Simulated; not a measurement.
Checking a run of the unnamed code on NbAs (I4_1md, 4 atoms in the cell). The aim is a self-consistent single point with DFT, PBE, plane waves, default PAW files.

Input as run:

Unnamed-code input:
```yaml
# NbAs
crystal:
  lattice:
    - [-1.73327000, 1.73327000, 5.90503000]
    - [1.73327000, -1.73327000, 5.90503000]
    - [1.73327000, 1.73327000, -5.90503000]
  atoms:
    - { symbol: Nb, position_ang: [0.00000000, -0.00000000, 8.85423818] }
    - { symbol: Nb, position_ang: [1.73327000, -0.00000000, 5.90172318] }
    - { symbol: As, position_ang: [0.00000000, -0.00000000, 1.97558684] }
    - { symbol: As, position_ang: [0.00000000, 1.73327000, 4.92810184] }
basis:
  ecutwfc: 210.0
kpoints:
  mp_grid: { grid: [13, 13, 13] }
hamiltonian:
  xc: pbe
  pseudopotentials: { kind: paw }
scf:
  occupations: { method: cold, width: 0.2 }
output:
  forces: true
  eigenvalues: true
  stress: true
```

Log, with long lists cut:

```
WARN basis.ecutwfc = 210 eV is below the records' recommended cutoff, and the density's cutoff is lower with it unless basis.ecutrho_ratio is high enough to …
WARN dft: RAYON_NUM_THREADS=1 ignored (pool sized by the plan → 1); use --threads N
basis.fft_grid_basis auto: the FFT boxes are laid along the combinations [[1, 0, 1], [0, 1, 1], [0, 0, 1]] of the cell's own vectors, 3.467, 3.467 and 6.394 Å …
Pseudopotentials: kind: paw
Pseudopotential: Nb, paw, valence charge 13
Pseudopotential: As, paw, valence charge 15
Crystal: 4 atoms, lattice volume = 70.960 Å³
Basis set: ecut = 210 eV, 485 PW (Γ), FFT grids on a1+a3, a2+a3, a3, exchange–correlation on 36×36×64 points (8 copies of the dense FFT grid, shifted against one another)
Bands: 34, of which v1, the nominal top of the filled ones, is band 28 counted from 1 (27 counted from 0)
Symmetry: 8 space group operations
Space group: I41md (ITA 109), of the structure as read, at distance tolerance 4.1e-5 Å
k-points: 196 of 2197 (time reversal used)
Initial density: superposition of atomic densities (neutral atoms: chi_scale 0, normalization atom), corrected by the library's trained network
Initial wavefunctions: pseudopotential atomic-orbital guess
Eigensolver: davidson
Functional: x = pbe(κ = 0.804, μ = 0.2195149727645171), c = pbe(β = 0.06672455060314922)
SCF iter   1: F=—  HF=-18811.154035 eV  |F-HF|=—  |Δ(HF+E_count)|=         —  Δρ=3.38e-2  dr2=4.34e-1  ethr=1.77e-3  ⟨swp⟩=5.1  Hψ=25025  notcnv=0
all-band conjugate gradients solve this SCF's bands
preconditioner: auto → Kerker (q_TF=auto, 2.623 Å⁻¹)
SCF iter   2: F=—  HF=-18809.897992 eV  |F-HF|=—  |Δ(HF+E_count)|=    1.26e0  S|Δr|=    0.00e0  Δρ=1.85e-2  dr2=1.90e-1  ethr=7.74e-4  ⟨swp⟩=2.0  Hψ=14275  notcnv=0  defer=229
   [... lines left out ...]
SCF iter   6: F=—  HF=-18809.745577 eV  |F-HF|=—  |Δ(HF+E_count)|=   2.69e-5  S|Δr|=    0.00e0  Δρ=4.32e-5  dr2=1.84e-6  ethr=3.46e-8  ⟨swp⟩=2.0  Hψ=11040  notcnv=0  defer=229
SCF iter   7: F=—  HF=-18809.745577 eV  |F-HF|=—  |Δ(HF+E_count)|=   4.18e-7  S|Δr|=    0.00e0  Δρ=1.40e-5  dr2=2.36e-7  ethr=3.29e-9  ⟨swp⟩=2.0  Hψ=11255  notcnv=0  defer=229
SCF iter   8: F=-18809.745577 eV  HF=-18809.745577 eV  |F-HF|=2.00e-10  |Δ(HF+E_count)|=   1.63e-9  S|Δr|=    0.00e0  Δρ=1.87e-6  dr2=2.21e-9  ethr=1.79e-10  ⟨swp⟩=8.2  Hψ=22236  notcnv=0
SCF 1 converged in 8 iterations: F = -18809.745577 eV  dr2 = 2.21e-9
Stability not checked (fill_not_monotonic)
Free energy (F): -18809.745577 eV
Internal energy: -18809.751926 eV  (E = F + TS)
E sigma→0 (E₀):  -18809.747693 eV
Entropy (-TS):   0.006349 eV (1.587 meV/atom)
Fermi energy:    15.885045 eV
--- Forces (eV/Å), atoms counted from 1 ---
  atom   1  Nb    -0.00000000    -0.00000000    -0.01676086
  atom   2  Nb     0.00000000    -0.00000000    -0.01676086
  atom   3  As     0.00000000     0.00000000     0.01676093
  atom   4  As     0.00000000    -0.00000000     0.01676093
--- Stress (GPa, compression-positive) ---
       -1.647790       0.000000       0.000000
        0.000000      -1.647790      -0.000000
        0.000000      -0.000000      -1.886047
  P = ⅓ Tr σ = -1.7272 GPa (-17.272 kbar)
  The stress holds the Pulay correction. Without it, at fixed plane waves, as pw.x and ABINIT print it: P = -112.5382 GPa
```

Task: Is anything amiss in this input, and did it matter?

Result: The run is not sound. The fault is a basis or grid far too coarse for these potentials. Far below the cutoff that the potentials were made for, the basis cannot represent the orbitals near the nuclei, and energies, forces and above all the stress go wrong. To fix it, restore the cutoff that the potentials need and check convergence. The run converged in 8 iterations without an error; against the sound input the free energy goes up by 2.46 eV/atom, the pressure goes from -0.06 to -1.73 GPa and the largest force goes from 0.037 to 0.017 eV/Å. At a fixed set of plane waves, without the program's Pulay estimate, the pressure is -112.54 GPa against -0.09 GPa.

The sound input it was made from differs as follows (other fixes are possible):
```diff
-basis:
-  ecutwfc: 210.0
```

With that input, the run converged in 7 iterations: free energy E − TS (on the zero of these files) -18819.6032 eV; Fermi level (on the code's own zero) 15.91 eV; pressure -0.06 GPa; largest force (vector length) 0.037 eV/Å (DFT, PBE, plane waves, default PAW files).

On the sound input: the starting cell comes from a database of computed structures (which also holds hypothetical and non-ambient phases and stackings), without a prior relaxation at this level. Spin polarisation is off. The unnamed code's pressure includes its estimate of the finite-basis (Pulay) stress.
